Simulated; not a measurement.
Base system: BaTiO3 (space group R3m, No. 160; a = 5.727 Å, c = 7.071 Å (hexagonal axes)).

(Cell as relaxed with PBE.)

Levels (PAW, earlier PAW set): PBE (420 eV, without spin-orbit coupling); r2SCAN (500 eV, spin-orbit coupling left out).

Each level relaxes its own structure.

```json
[
 {"quantity": "volume per atom", "PBE": "13.39 Å³", "r2SCAN": "(withheld)"},
 {"quantity": "lattice parameter a", "PBE": "5.727 Å", "r2SCAN": "(withheld)"},
 {"quantity": "lattice parameter c", "PBE": "7.071 Å", "r2SCAN": "(withheld)"}
]
```

Problem. Given the PBE results, estimate those of r2SCAN.

Solution. 
- volume per atom, r2SCAN: 13.03 Å³
- lattice parameter a, r2SCAN: 5.680 Å
- lattice parameter c, r2SCAN: 6.995 Å

PBE's volume per atom lies 0.36 Å³ above r2SCAN's (2.8 %); PBE's lattice parameter a lies 0.047 Å above r2SCAN's (0.8 %); PBE's lattice parameter c lies 0.076 Å above r2SCAN's (1.1 %). Neither level is exact; r2SCAN is the comparison here, not a measurement.

Whether these cells are dynamically stable was not tested. The final runs are not spin-polarised. This is not the structure that BaTiO3 has at room temperature and ambient pressure.
